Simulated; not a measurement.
**BaTiO3 under a change: biaxial strain +0.50 %, plane normal [111], relaxed out of plane**

The reference is BaTiO3 in the cubic perovskite structure (space group Pm-3m, No. 221; a = 3.935 Å). Axes: x, y, z lie along the cube axes.

The change: biaxial strain +0.50 %, plane normal [111], relaxed out of plane (Cartesian); in-plane vectors clamped, the third vector and the atoms free.

Level of theory: LDA, PAW, cutoff 420 eV, scalar-relativistic without spin-orbit coupling. Settings: 8×8×8 k-points, 0.05 eV Fermi–Dirac smearing.

The space group changes from Pm-3m (No. 221) to R-3m (No. 166) and the energy rises by 0.8 meV/atom. The pressure (mean of the normal stresses, compression positive) drops by 1.36 GPa, from -0.01 GPa to -1.37 GPa and the band gap shrinks by 0.044 eV, from 1.83 eV to 1.78 eV. The gap character amounts to indirect, T → Γ. The hole mass is 2.1 mₑ out of plane, 0.92 mₑ in plane (at T, which is R of the unstrained cube) and the out-of-plane strain amounts to -0.29 %.

Masses are band curvatures over ±0.01 Å⁻¹ around the edge. No phonon test of stability was made. The final runs are not spin-polarised. Many cubic perovskites are stable only at high temperature; tilts and polar distortions were not tested. This is not the structure that BaTiO3 has at room temperature and ambient pressure. Labels are those of the standard path for the cell's own space group.
